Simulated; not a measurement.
A computed series for ZnSe: carrier doping

The reference is ZnSe in the zinc blende structure (space group F-43m, No. 216; a = 5.7330 Å).

Carriers are added at fixed cell with a uniform background; the Fermi–Dirac width is that of 300 K.

Levels (PAW): PBE (420 eV, no SOC); r2SCAN (500 eV, spin-orbit coupling left out).

The base cell above is that of PBE; each level relaxes its own structures.

| case | shift of the gap caused by the change, PBE | shift of the gap caused by the change, r2SCAN |
|---|---|---|
| electrons 1.0×10^21 cm⁻³ | -0.02 eV | -0.02 eV |
| electrons 2.0×10^21 cm⁻³ | -0.04 eV | -0.04 eV |
| electrons 5.0×10^21 cm⁻³ | -0.08 eV | -0.09 eV |
| electrons 1.0×10^22 cm⁻³ | -0.15 eV | -0.16 eV |
| holes 1.0×10^21 cm⁻³ | +0.03 eV | +0.03 eV |
| holes 2.0×10^21 cm⁻³ | +0.06 eV | +0.05 eV |
| holes 5.0×10^21 cm⁻³ | +0.14 eV | +0.13 eV |
| holes 1.0×10^22 cm⁻³ | +0.27 eV | +0.26 eV |

The two levels differ by at most 0.01 eV. They put the cases in the same order.

Carriers are added with a uniform compensating background; total energy and stress of such cells depend on the potential's zero and are not compared; many-body gap narrowing is missing at this level. Whether these cells are dynamically stable was not tested.
